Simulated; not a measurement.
A 64-atom cell of Se on the P site in zinc-blende GaP, charge +1, off equilibrium (a step of a relaxation). Method: PBE, PAW (plane waves to 420 eV). 2×2×2 shifted k-points, no spin polarisation. The relaxation began from host sites, with small random moves. Other starts of this defect can end lower.

```
64
Lattice="11.015 0.000 0.000 0.000 0.000 -11.015 0.000 11.015 0.000" Properties=species:S:1:pos:R:3 pbc="T T T"
Ga     0.008    -0.001    -0.003
Ga    -0.015     2.799    -2.789
Ga     2.773     2.705    -0.030
Ga     2.760    -0.005    -2.750
Se     1.347     4.172    -1.346
P      1.369     1.329    -4.166
P      4.097     1.335    -1.350
P      4.146     4.188    -4.133
Ga     0.000     5.479     0.053
Ga     0.007     8.257    -2.750
Ga     2.760     8.261     0.006
Ga     2.779     5.547    -2.716
P      1.375     9.634    -1.369
P      1.423     6.862    -4.098
P      4.071     6.883    -1.384
P      4.124     9.642    -4.126
Ga    -0.007    -0.001    -5.502
Ga     0.003     2.745    -8.263
Ga     2.751     2.756    -5.499
Ga     2.750     0.008    -8.259
P      1.368     4.133    -6.884
P      1.344     1.400    -9.682
P      4.132     1.371    -6.891
P      4.183     4.156    -9.626
Ga    -0.007     5.511    -5.511
Ga    -0.008     8.264    -8.260
Ga     2.748     8.258    -5.513
Ga     2.748     5.510    -8.255
P      1.379     9.643    -6.877
P      1.342     6.930    -9.655
P      4.135     6.877    -6.881
P      4.127     9.643    -9.644
Ga     5.499     0.004    -0.002
Ga     5.502     2.749    -2.759
Ga     8.264     2.761    -0.005
Ga     8.263     0.007    -2.759
P      6.892     4.133    -1.380
P      6.883     1.386    -4.131
P      9.634     1.364    -1.318
P      9.666     4.085    -4.104
Ga     5.502     5.506    -0.007
Ga     5.514     8.255    -2.753
Ga     8.262     8.267     0.006
Ga     8.253     5.506    -2.758
P      6.892     9.635    -1.381
P      6.886     6.882    -4.139
P      9.681     6.922    -1.360
P      9.637     9.640    -4.122
Ga     5.508     0.006    -5.514
Ga     5.512     2.756    -8.268
Ga     8.268     2.759    -5.505
Ga     8.255    -0.001    -8.254
P      6.891     4.127    -6.888
P      6.886     1.380    -9.646
P      9.644     1.371    -6.887
P      9.641     4.071    -9.633
Ga     5.516     5.506    -5.506
Ga     5.502     8.258    -8.268
Ga     8.255     8.263    -5.501
Ga     8.255     5.501    -8.263
P      6.885     9.635    -6.893
P      6.884     6.889    -9.630
P      9.632     6.891    -6.884
P      9.642     9.638    -9.646
```

Question: Which atoms (counted from 1) feel the largest forces, and how much energy is released by the end of this relaxation?

Answer: 
| atom | Fx | Fy | Fz | size (eV/Å) |
|---|---|---|---|---|
| Ga9 | -1.30 | 1.36 | 0.93 | 2.10 |
| Ga2 | -0.44 | -1.86 | -0.24 | 1.93 |
| Ga3 | 0.76 | -0.20 | 1.29 | 1.51 |
| Ga12 | 0.59 | 0.33 | -1.18 | 1.36 |
| P40 | -0.48 | 0.96 | -0.45 | 1.16 |
| P6 | 0.26 | 0.74 | 0.66 | 1.02 |
Relaxation lowers the energy by 0.87 eV.
